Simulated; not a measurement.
Consider CdGa₂Se₄ (space group I-4, No. 82).

```
CdGa2Se4
1.0
   -2.93405     2.93405     5.48938
    2.93405    -2.93405     5.48938
    2.93405     2.93405    -5.48938
Se Ga Cd
4 2 1
Cartesian
  1.59891   1.53550   1.51333
  1.53550   4.26920  -1.51333
  1.33515   1.39856   7.00271
  1.39856  -1.33515   3.97605
  0.00000   2.93405   2.74469
  0.00000   0.00000   5.48938
  0.00000   0.00000   0.00000
```

Computed with DFT with PBE, PAW potentials and a 420 eV plane-wave cutoff, scalar-relativistic without spin-orbit coupling.

Base values:

| Quantity | Value |
|---|---|
| Electron mass | 0.17 mₑ along c, 0.13 mₑ across (at Γ) |
| Valence-band top at Γ | 0.00, 0.00, -0.08 eV |

The change: every lattice vector is shortened by 3.00 %; the atoms relax in the strained cell.

How does this affect the electron mass, energy relative to the base, valley order, valence-band top at Γ and mean gap deformation potential ΔEg/Δln V?

The electron mass becomes 0.20 mₑ along c, 0.12 mₑ across (at Γ) (base: 0.17 mₑ along c, 0.13 mₑ across (at Γ)); the energy goes up by 24 meV/atom; the valley order (the lowest conduction-band minima on the path, energy above the VBM, named in the base's zone) is Γ 1.46 eV; X (0, 0, 1/2) 2.17 eV; M (1/2, 1/2, 1/2) 2.38 eV; the valence-band top at Γ (three highest levels, from the VBM) becomes 0.00, 0.00, -0.26 eV (base: 0.00, 0.00, -0.08 eV); the mean gap deformation potential ΔEg/Δln V amounts to -1.3 eV.

Effective masses come from finite differences of ±0.01 Å⁻¹. Whether these cells are dynamically stable was not tested.
